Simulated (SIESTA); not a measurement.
# How a calculation on Li2O2 (P6_3/mmc, 8 atoms in the cell) responds to its settings

```yaml
crystal:
  lattice:
    - [3.40992, 0.00000, 0.00000]
    - [-1.70496, 2.95308, 0.00000]
    - [0.00000, 0.00000, 8.07508]
  atoms:
    - { symbol: Li, position: [0.33333, 0.66667, 0.89763] }
    - { symbol: Li, position: [0.66667, 0.33333, 0.10237] }
    - { symbol: Li, position: [0.66667, 0.33333, 0.39763] }
    - { symbol: Li, position: [0.33333, 0.66667, 0.60237] }
    - { symbol: O, position: [0.33333, 0.66667, 0.15386] }
    - { symbol: O, position: [0.66667, 0.33333, 0.84614] }
    - { symbol: O, position: [0.66667, 0.33333, 0.65386] }
    - { symbol: O, position: [0.33333, 0.66667, 0.34614] }
```

Base run A: LDA PW92, numerical atomic orbitals DZP, PseudoDojo LDA standard norm-conserving potentials (rewritten from UPF to PSML) (SIESTA), self-consistent single point.

Its settings: XC.functional = LDA; XC.authors = PW92; potentials = PseudoDojo LDA standard; PAO.BasisSize = DZP; PAO.EnergyShift = 0.01 Ry; MeshCutoff = 300 Ry; kgrid.MonkhorstPack = 8 8 3; OccupationFunction = FD; ElectronicTemperature = 10 K; PAO.Polarization.NonPerturbative = true; MaxSCFIterations = 150; SCF.Mixer.Method = Pulay; SCF.Mixer.Weight = 0.1; SCF.Mixer.History = 6; SCF.DM.Tolerance = 1.0E-04.

The starting cell comes from a database of computed structures (which also holds hypothetical and non-ambient phases and stackings), without a prior relaxation at this level. It is not the known crystal of Li2O2, which has the same space group but lithium on two different kinds of site; here all lithium atoms are equivalent. Its lattice was rescaled by a random factor within 2.5 % of one. Values carry the incompleteness of an atom-centred basis. In the base run, with a pressure of about -10 GPa the cell is away from its equilibrium volume at this level.

ΔF is the free energy per atom less that of run A. 

Runs:
- B: lattice scaled by 1.015
- C: lattice scaled by 1.015; MeshCutoff: 300 Ry → 180 Ry
- D: lattice scaled by 1.03
- E: lattice scaled by 1.03; MeshCutoff: 300 Ry → 180 Ry
- F: MeshCutoff: 300 Ry → 180 Ry

```
run  ΔF (meV/atom)  pressure (GPa)  largest force (eV/Å)  gap on the mesh (eV)
---  -------------  --------------  --------------------  --------------------
A             0.00          -10.28                 0.128                 1.108
B             33.0          -12.37                 0.216                 0.960
C             32.9          -12.42                 0.232                 0.960
D             72.5          -14.06                 0.482                 0.824
E             72.6          -14.07                 0.483                 0.824
F             0.08          -10.27                 0.128                 1.109
```

Run B against A: The free energy rises by 33.0 meV/atom, the pressure goes from -10.28 to -12.37 GPa, the largest force goes from 0.128 to 0.216 eV/Å and the gap on the mesh goes from 1.108 to 0.960 eV.

Run D against A: The free energy rises by 72.5 meV/atom, the pressure goes from -10.28 to -14.06 GPa, the largest force goes from 0.128 to 0.482 eV/Å and the gap on the mesh goes from 1.108 to 0.824 eV.

Run F against A: The free energy hardly moves (within 1 meV/atom), the pressure moves little (-10.28 to -10.27 GPa), the largest force stays at 0.128 eV/Å and the gap on the mesh hardly changes (1.108 to 1.109 eV).

Left out of this page: 4 runs of the series unsound by tests on forces, stress, charge or solver warnings.
